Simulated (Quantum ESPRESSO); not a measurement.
Worked example: self-consistent single point of ZrGeS (P4/nmm, 6 atoms in the cell) in Quantum ESPRESSO.

Level of theory: PBEsol, PseudoDojo standard norm-conserving (PBESOL) pseudopotentials (plane waves; Quantum ESPRESSO).

```xyz
6
Lattice="3.6260 0.0000 0.0000 0.0000 3.6260 0.0000 0.0000 0.0000 8.0190" Properties=species:S:1:pos:R:3 pbc="T T T"
Zr     0.0000     1.8130     2.2132
Zr     1.8130     0.0000     5.8058
S      0.0000     1.8130     4.9878
S      1.8130     0.0000     3.0312
Ge     0.0000     0.0000     0.0000
Ge     1.8130     1.8130     0.0000
```

Reference input (self-consistent single point, DFT, PBEsol, plane waves, PseudoDojo standard norm-conserving (PBESOL) pseudopotentials): ecutwfc = 80 Ry; occupations = smearing; smearing = marzari-vanderbilt; degauss = 0.0073499 Ry; potentials = {Zr: Zr.upf, S: S.upf, Ge: Ge.upf}; K_POINTS = automatic 6 6 3 0 0 0; conv_thr = 1e-10 Ry. This run's input differs from it in these lines:

```diff
@@ -17,3 +17,3 @@
    smearing = 'marzari-vanderbilt'
-   degauss = 0.0073499
+   degauss = 0.002205
 /
@@ -34,3 +34,3 @@
 K_POINTS {automatic}
-6 6 3  0 0 0
+7 7 4  0 0 0
```

Output (repeated stretches shortened):

```
     Self-consistent Calculation

     iteration #  1     ecut=    80.00 Ry     beta= 0.70

     Threshold (ethr) on eigenvalues was too large:
     Diagonalizing with lowered threshold

     total energy              =    -603.73997035 Ry
     estimated scf accuracy    <       0.18301087 Ry

     iteration #  2     ecut=    80.00 Ry     beta= 0.70

     total energy              =    -603.64697915 Ry
     estimated scf accuracy    <       0.96289584 Ry

     iteration #  3     ecut=    80.00 Ry     beta= 0.70

     total energy              =    -603.80819040 Ry
     estimated scf accuracy    <       0.07750742 Ry

   [... 7 blocks of this kind left out ...]

     iteration # 11     ecut=    80.00 Ry     beta= 0.70
     Minimization algorithm failed to find Fermi energy: reverting to bisection
     Possible cause: smearing is larger than the electronic band-gap.

     total energy              =    -603.82159063 Ry
     estimated scf accuracy    <          9.0E-10 Ry

     iteration # 12     ecut=    80.00 Ry     beta= 0.70
     Minimization algorithm failed to find Fermi energy: reverting to bisection
     Possible cause: smearing is larger than the electronic band-gap.
     End of self-consistent calculation

     the Fermi energy is    14.1412 ev

!    total energy              =    -603.82159063 Ry
     estimated scf accuracy    <          2.7E-11 Ry
     smearing contrib. (-TS)   =       0.00001641 Ry
     internal energy E=F+TS    =    -603.82160704 Ry

     convergence has been achieved in  12 iterations

     Forces acting on atoms (cartesian axes, Ry/au):

     atom    1 type  1   force =     0.00000000    0.00000000    0.00177229
     atom    2 type  1   force =     0.00000000    0.00000000   -0.00177229
     atom    3 type  2   force =     0.00000000    0.00000000   -0.00526251
     atom    4 type  2   force =     0.00000000    0.00000000    0.00526251
     atom    5 type  3   force =     0.00000000    0.00000000    0.00000000
     atom    6 type  3   force =     0.00000000    0.00000000    0.00000000

     Total force =     0.007853     Total SCF correction =     0.000018

          total   stress  (Ry/bohr**3)                   (kbar)     P=      -20.09
  -0.00014756   0.00000000   0.00000000          -21.71        0.00        0.00
   0.00000000  -0.00014756   0.00000000            0.00      -21.71        0.00
   0.00000000   0.00000000  -0.00011465            0.00        0.00      -16.87

   JOB DONE.
```

The run converged in 12 iterations. Against the reference run the free energy rises by 4.2 meV/atom, the pressure stays near -2.01 GPa while the zz stress (positive for compression) goes from -2.21 to -1.69 GPa and the largest force goes from 0.066 to 0.135 eV/Å. Mesh and smearing changed together, so their effects can't be told apart here, and shifts this large show that the force and the zz stress aren't yet converged with these settings. The full log also holds: “WARNING: integrated charge=    64.00336698, expected=    64.00000000”. The full log also holds: “WARNING: integrated charge=    64.00138146, expected=    64.00000000”.

The starting cell comes from a database of published, mostly measured structures (it also holds non-ambient and calculated ones), without a prior relaxation at this level.

Cost on one core of a shared machine: roughly 4 min.
